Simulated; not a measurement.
Starting structure for a constructed model of the (110) surface of bcc V, a pseudomorphic layer of Mg in the host's stacking (bottom of the slab: a bare face, its two planes held).

```yaml
crystal:
  lattice:
    - [2.59563, 0.00000, 0.00000]
    - [-0.86521, 2.44719, 0.00000]
    - [0.00000, 0.00000, 29.50000]
  atoms:
    - { symbol: V, position: [0.50000, 0.50000, 0.27518] }
    - { symbol: V, position: [0.00000, 0.00000, 0.34702] }
    - { symbol: V, position: [0.50000, 0.50000, 0.41886] }
    - { symbol: V, position: [0.00000, 0.00000, 0.49070] }
    - { symbol: V, position: [0.50000, 0.50000, 0.56254] }
    - { symbol: V, position: [0.00000, 0.00000, 0.63438] }
    - { symbol: Mg, position: [0.50000, 0.50000, 0.72482] }
```

The numbers are results of PBE (plane waves to 420 eV, PAW), not measurements.

Slab: 7 atoms, 13.3 Å thick at the start; k 15x15x1, smearing 0.1 eV, dipole-corrected; 2 atoms held, the rest relaxed; symmetry of the start imposed; no spin, no spin-orbit, no U. Held atoms (counted from 1): 1, 2.

### Question
Which atoms move most when this structure relaxes, how far, and what energy is gained?

### Answer
the energy falls by 0.033 eV. It is one candidate, not shown to be the stable structure of the face. Moves over a fifth of the largest (Å, atoms counted from 1):

```csv
atom,Δx,Δy,Δz
Mg7,0.00,0.00,-0.23
V6,0.00,0.00,-0.07
```

Path of the relaxation:

| step | E − E_final (eV) | largest force component (eV/Å) |
|---|---|---|
| 1 | 0.033 | 0.282 |
| 2 | 0.013 | 0.366 |
| 3 | 0.001 | 0.094 |
| 4 | 0.000 | 0.010 |
| 5 | 0.000 | 0.010 |
